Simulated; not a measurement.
Zinc-blende CdSe under load (strained to space group R3m), r2SCAN with spin-orbit coupling, rigid bands. Condition of this run: uniaxial stress along [111] of -2 GPa (compression positive) (the target of the relaxation). Band gap 0.81 eV, N_c = 7.44e17 cm⁻³ and N_v = 1.07e19 cm⁻³ at 300 K, direction-averaged conductivity masses of 0.101 mₑ (electrons) and 0.573 mₑ (holes). Take k_BT = 0.02585 eV.

Problem. Find the intrinsic carrier density and the intrinsic Fermi level.

Solution. n_i = √(N_c N_v) exp(−E_g/2k_BT) = 2.82e18 × exp(−15.67) = 4.4e11 cm⁻³. The level lies (k_BT/2) ln(N_v/N_c) = 34 meV from mid-gap (positive towards the conduction band). Each 0.1 eV added to the gap lowers n_i by a factor of 6.9.

Problem. What thermal injection velocity √(2k_BT/πm) limits a ballistic channel?

Solution. 1.69e7 cm/s for electrons and 7.11e6 cm/s for holes, a ratio of √(m_h/m_e) = 2.38, for dilute carriers and the averaged masses. Under this load the holes are strongly anisotropic, heavier along [111] than across it, so a real channel's hole velocity depends on its direction.

Rigid bands with the computed gap, which r2SCAN puts too low, so that the real n_i is far smaller; masses take one relaxation time for all states.
